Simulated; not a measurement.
Subject: the surface energy of the Sc(0001) slab, the mean of its two faces. Reaction: 16 Sc (hcp) → cell A.

Cell A: a slab of Sc (hcp, P6₃/mmc) cut along (0001), 16 atoms, hexagonal cell of 3.32 Å (9.5 Å²), symmetry P-3m1, 38.8 Å thick under 16 Å of vacuum, in-plane vectors held at the crystal's; planes from bottom to top: Sc × 16; all atoms within 0.5 Å of the crystal's sites, so no reconstruction; spin state with PBE: run without spin, k-point mesh 16×16×1.
```xyz
16
Lattice="3.3177 0.0000 0.0000 1.6589 2.8733 0.0000 0.0000 0.0000 54.2574" Properties=species:S:1:pos:R:3 pbc="T T T"
Sc     3.3177     1.9155     7.7536
Sc     0.0000     0.0000    10.2596
Sc     3.3177     1.9155    12.8677
Sc     0.0000     0.0000    15.4618
Sc     3.3177     1.9155    18.0534
Sc     0.0000     0.0000    20.6458
Sc     3.3177     1.9155    23.2388
Sc     0.0000     0.0000    25.8320
Sc     3.3177     1.9155    28.4253
Sc     0.0000     0.0000    31.0185
Sc     3.3177     1.9155    33.6115
Sc     0.0000     0.0000    36.2039
Sc     3.3177     1.9155    38.7956
Sc     0.0000     0.0000    41.3897
Sc     3.3177     1.9155    43.9978
Sc     0.0000     0.0000    46.5037
```

Reference: Sc (hcp, P6₃/mmc), 2 atoms in the cell, a perfect crystal on lattice vectors that match the other cells', k-point mesh 16×16×9 on the run's own vectors.

All numbers come from an electronic-structure code, plane waves with PAW, the program's default PAW set, cutoff 420 eV. The structures are at rest with PBE, within the held lattices. Neutral cells; Fermi-Dirac smearing of at most 0.10 eV in the solids, energies taken to zero width. A dispersion term (D3(BJ), or D4 for r2SCAN) was computed beside these levels and is taken off wherever the name lacks it. Static lattices, no vibrational contributions. Cells are local rest points, mostly with their start's symmetry. Values are for these cell sizes.

What value does PBE give?

1.26 J/m², for 16 Sc (hcp) → cell A.
